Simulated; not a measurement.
How far PBE and r2SCAN part for LiF, uniaxial stress, 3 GPa tension along x

Consider LiF in the rock salt structure (space group Fm-3m, No. 225; a = 4.0679 Å). Axes: x, y, z lie along the cube axes.

(Cell as relaxed with PBE.)

Levels (PAW): PBE (420 eV, no spin-orbit coupling); r2SCAN (500 eV, spin-orbit coupling left out).

Each level relaxes its own structure.

| base | PBE | r2SCAN |
|---|---|---|
| volume per atom | 8.41 Å³ | 7.94 Å³ |
| lattice parameter a | 4.068 Å | 3.990 Å |
| band gap | 8.83 eV | 10.33 eV |

Now apply this change: uniaxial stress, 3 GPa tension along x, with the cell and atoms free to relax against it.

| quantity | PBE | r2SCAN |
|---|---|---|
| strain response (xx, yy, zz) | (+5.06, −1.33, −1.33) % | … |
| band gap | 8.56 eV | … |
| shortest interatomic distance | 2.007 Å | … |
| gap character | direct at Γ | … |

Q: What does r2SCAN give?

A: 
- strain response (xx, yy, zz), r2SCAN: (+3.13, −0.73, −0.73) %
- band gap, r2SCAN: 10.12 eV
- shortest interatomic distance, r2SCAN: 1.981 Å
- gap character, r2SCAN: direct at Γ

PBE's band gap lies 1.56 eV below r2SCAN's; PBE's shortest interatomic distance lies 0.026 Å above r2SCAN's (1.3 %); the two agree on the gap character. Neither level is exact; r2SCAN is the comparison here, not a measurement.

Stability under load was not tested beyond the relaxation. Labels are those of the standard path for the cell's own space group.
